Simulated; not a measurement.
Output of an unnamed-code run (abridged):

```
WARN dft: RAYON_NUM_THREADS=1 ignored (pool sized by the plan → 1); use --threads N
Pseudopotentials: kind: paw
Pseudopotential: Fe, paw, valence charge 16
Pseudopotential: Si, paw, valence charge 4
Crystal: 8 atoms, lattice volume = 89.168 Å³
Basis set: ecut = 420.4159175005146 eV, 1743 PW (Γ), exchange–correlation on 60×60×60 points (8 copies of the dense FFT grid, shifted against one another)
Bands: 48, of which v1, the nominal top of the filled ones, is band 40 counted from 1 (39 counted from 0)
Symmetry: 3 space group operations
Space group: R3 (ITA 146), of the structure as read, at distance tolerance 4.5e-5 Å
k-points: 40 of 216 (time reversal used)
Initial density: superposition of atomic densities (neutral atoms: chi_scale 0, normalization atom), corrected by the library's trained network
Initial wavefunctions: pseudopotential atomic-orbital guess
Eigensolver: davidson
Functional: x = pbe(κ = 0.804, μ = 0.2195149727645171), c = pbe(β = 0.06672455060314922)
SCF iter   1: F=—  HF=-20469.250180 eV  |F-HF|=—  |Δ(HF+E_count)|=         —  Δρ=1.15e-2  dr2=3.44e-2  ethr=1.77e-3  ⟨swp⟩=6.3  Hψ=7362  notcnv=0  defer=2
all-band conjugate gradients solve this SCF's bands
preconditioner: auto → Resta (q_TF=auto, 2.679 Å⁻¹)
SCF iter   2: F=—  HF=-20469.237241 eV  |F-HF|=—  |Δ(HF+E_count)|=   1.29e-2  Δρ=4.44e-3  dr2=7.28e-3  ethr=4.30e-5  ⟨swp⟩=2.0  Hψ=2617  notcnv=0  defer=22
SCF iter   3: F=—  HF=-20469.235646 eV  |F-HF|=—  |Δ(HF+E_count)|=   1.60e-3  Δρ=9.23e-4  dr2=4.18e-4  ethr=9.10e-6  ⟨swp⟩=2.2  Hψ=2623  notcnv=0  defer=22
SCF iter   4: F=—  HF=-20469.235615 eV  |F-HF|=—  |Δ(HF+E_count)|=   3.11e-5  Δρ=3.58e-4  dr2=9.72e-5  ethr=5.22e-7  ⟨swp⟩=2.4  Hψ=2962  notcnv=0  defer=22
SCF iter   5: F=—  HF=-20469.235508 eV  |F-HF|=—  |Δ(HF+E_count)|=   1.07e-4  Δρ=5.69e-5  dr2=2.19e-6  ethr=1.22e-7  ⟨swp⟩=2.0  Hψ=2610  notcnv=0  defer=22
SCF iter   6: F=—  HF=-20469.235507 eV  |F-HF|=—  |Δ(HF+E_count)|=   5.08e-7  Δρ=1.46e-5  dr2=1.29e-7  ethr=2.74e-9  ⟨swp⟩=2.0  Hψ=2676  notcnv=0  defer=22
SCF iter   7: F=-20469.235507 eV  HF=-20469.235507 eV  |F-HF|=1.55e-8  |Δ(HF+E_count)|=   8.99e-9  Δρ=6.31e-6  dr2=1.83e-8  ethr=1.25e-10  ⟨swp⟩=7.3  Hψ=7207  notcnv=0
SCF 1 converged in 7 iterations: F = -20469.235507 eV  dr2 = 1.83e-8
SCF converged after 7 iterations
Free energy (F): -20469.235507 eV
Harris-Foulkes:  -20469.235507 eV  (|F-HF|=1.55e-8)
Internal energy: -20469.191837 eV  (E = F + TS)
E sigma→0 (E₀):  -20469.213672 eV
Entropy (-TS):   -0.043670 eV (-5.459 meV/atom)
Fermi energy:    16.504008 eV
--- Per-component energies (eV) ---
  E_band       = -816.194835
  E_kinetic    = 1607.257458
  E_local      = -10559.397000  (includes V_loc(G=0)·N_el)
  E_nonlocal   = 952.842120
  E_hartree    = 4595.569751
  E_xc         = -707.979918
  E_vxc        = -815.593987  (∫ρ·V_xc dr)
  E_paw        = -7507.551929  (= ΣΔE_a)
  E_vpaw       = -1192.459181  (= ΣTr[D̂ρ^β])
  E_aug_tail   = 0.003377  (compensation charges beyond the density's cutoff)
  E_ewald      = -8849.935696
  E_smearing   = -0.043670  (= −TS)
  E_closure    = 0.000000  (closes the sum)
  Σ components = -20469.235507   (vs F -20469.235507, Δ=0.00e0)
--- Forces (eV/Å), atoms counted from 1 ---
  atom   1  Fe     0.05389737     0.08311131     0.07580806
  atom   2  Fe     0.07580806     0.05389737     0.08311131
  atom   3  Fe    -0.46600960    -0.46600960    -0.46600960
  atom   4  Fe     0.08311131     0.07580806     0.05389737
  atom   5  Si     0.17261796    -0.14722817     0.22993520
  atom   6  Si     0.22993520     0.17261796    -0.14722817
  atom   7  Si    -0.00212924    -0.00212924    -0.00212924
  atom   8  Si    -0.14722817     0.22993520     0.17261796
  max |Σ_I F_I| component: 2.90e-6 eV/Å
--- Stress (GPa, compression-positive) ---
       -3.495494      -0.232207      -0.232211
       -0.232211      -3.495494      -0.232207
       -0.232207      -0.232211      -3.495494
  P = ⅓ Tr σ = -3.4955 GPa (-34.955 kbar)
  The stress holds the Pulay correction. Without it, at fixed plane waves, as pw.x and ABINIT print it: P = -3.5589 GPa
--- Band table (eV; the first three rows and the last of 40) ---
  k-point 0: bands = ["-70.2228", "-70.2062", "-70.2062", "-70.1996", "-36.5306", "-36.5306", "-36.5163", "-36.4651", "-36.2533", "-36.2533", "-36.2526", "-36.1988", "-36.1988", "-36.1806", "-36.1776", "-36.1776", "3.2210", "8.5480", "8.5480", [...]
  k-point 1: bands = ["-70.2219", "-70.2082", "-70.2052", "-70.1994", "-36.5352", "-36.5277", "-36.5123", "-36.4679", "-36.2639", "-36.2566", "-36.2383", "-36.1983", "-36.1952", "-36.1832", "-36.1808", "-36.1761", "3.4258", "7.4908", "8.6719", [...]
  k-point 2: bands = ["-70.2195", "-70.2114", "-70.2046", "-70.1992", "-36.5375", "-36.5286", "-36.5023", "-36.4751", "-36.2695", "-36.2636", "-36.2219", "-36.1978", "-36.1892", "-36.1881", "-36.1858", "-36.1765", "4.0274", "6.2001", "9.0231", [...]
  k-point 39: bands = ["-70.2108", "-70.2107", "-70.2107", "-70.2025", "-36.5176", "-36.5176", "-36.5175", "-36.4965", "-36.2494", "-36.2466", "-36.2462", "-36.2462", "-36.1773", "-36.1773", "-36.1728", "-36.1728", "7.3236", "7.3340", "7.3340", [...]
```

The structure:

```
CELL_PARAMETERS angstrom
      4.46755     0.00000     0.00000
      0.00000     4.46755     0.00000
      0.00000     0.00000     4.46755
ATOMIC_POSITIONS crystal
  Fe 0.86300 0.63700 0.36300
  Fe 0.36300 0.86300 0.63700
  Fe 0.14346 0.14346 0.14346
  Fe 0.63700 0.36300 0.86300
  Si 0.15700 0.34300 0.65700
  Si 0.65700 0.15700 0.34300
  Si 0.84300 0.84300 0.84300
  Si 0.34300 0.65700 0.15700
```

Q: What input produced this log?

A: Other spellings and defaults could give the same log, and not every line can be read from it. The input that was run (DFT, PBE, plane waves, default PAW files):

Unnamed-code input:
```yaml
crystal:
  lattice:
    - [4.467550, 0.000000, 0.000000]
    - [0.000000, 4.467550, 0.000000]
    - [0.000000, 0.000000, 4.467550]
  atoms:
    - { symbol: Fe, position_ang: [3.855496, 2.845829, 1.621721] }
    - { symbol: Fe, position_ang: [1.621721, 3.855496, 2.845829] }
    - { symbol: Fe, position_ang: [0.640924, 0.640924, 0.640924] }
    - { symbol: Fe, position_ang: [2.845829, 1.621721, 3.855496] }
    - { symbol: Si, position_ang: [0.701405, 1.532370, 2.935180] }
    - { symbol: Si, position_ang: [2.935180, 0.701405, 1.532370] }
    - { symbol: Si, position_ang: [3.766145, 3.766145, 3.766145] }
    - { symbol: Si, position_ang: [1.532370, 2.935180, 0.701405] }
basis:
  ecutwfc: 30.9 Ry
kpoints:
  mp_grid:
    grid: [6, 6, 6]
hamiltonian:
  xc: pbe
  pseudopotentials:
    kind: paw
scf:
  occupations:
    method: fermi_dirac
    width: 0.0037 Ry
output:
  forces: true
  eigenvalues: true
  stress: true
```

The starting cell has typed, rounded lattice constants, without a prior relaxation at this level. Its lattice was rescaled by up to half a per cent. One atom was moved a little off its site on purpose. Spin polarisation is off. With a pressure of about -3 GPa the cell is away from its equilibrium volume at this level. The unnamed code's pressure includes its estimate of the finite-basis (Pulay) stress.

The unnamed code is an electronic-structure program.
